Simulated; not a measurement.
Mg$_{2}$Si (Fm-3m): electron mass 0.286 mₑ, hole mass 0.416 mₑ, dielectric constants ε∞ = 15.4 and ε₀ = 23.4, effective LO phonon energy 42 meV (band masses from r2SCAN with spin-orbit coupling, rigid bands run with cell and atoms relaxed with r2SCAN; dielectric constants and zone-centre modes from the program with PBE on its own relaxed cell).

### Question
Estimate a shallow donor's binding energy, its radius and the Mott density in the hydrogenic model.

### Answer
E_d = 13.606 eV × m/ε₀² = 7.11 meV and a = 0.0529 nm × ε₀/m = 4.33 nm; n^(1/3) a = 0.26 gives 2.2e17 cm⁻³. The orbit spans many cells, so the model is sensible.

### Question
Bracket the exciton binding energy.

### Answer
The reduced mass is 0.169 mₑ, which gives 4.21 meV with ε₀ and 9.72 meV with ε∞. Both lie under the phonon energy, so the ions follow and the static value is the better guide.

Isotropic masses (harmonic means over directions) and a parabolic band; the masses carry the functional's gap error.
